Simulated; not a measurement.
The parent structure is ZrN in the rock salt structure (space group Fm-3m, No. 225; a = 4.5956 Å; relaxed with 0.1 eV smearing). Axes: x, y, z lie along the cube axes.

Computed with an electronic-structure code, PBE, PAW, cutoff 420 eV, no spin-orbit coupling, earlier PAW set.

Now apply this change: a pure shear with ε_xy = ε_yx = 0.0293, atoms relaxed at fixed cell.

Problem. Predict the stress tensor and what it implies for the stiffness.

Solution. Stress of the strained cell less that of the base (GPa, compression positive):
```
    0.4    -7.1     0.0
   -7.1     0.4     0.0
    0.0     0.0    -0.2
```

Then −Δσ/γ with γ = 2ε = 0.0586 gives secant stiffness values (nonlinear terms included at this strain): C66 ≈ 121 GPa.

As a check, the harmonic strain energy −½ V₀ Δσ:ε is 16 meV/atom; the computed energy rise is 16 meV/atom.

Stability against distortions was not tested. The final runs are not spin-polarised.
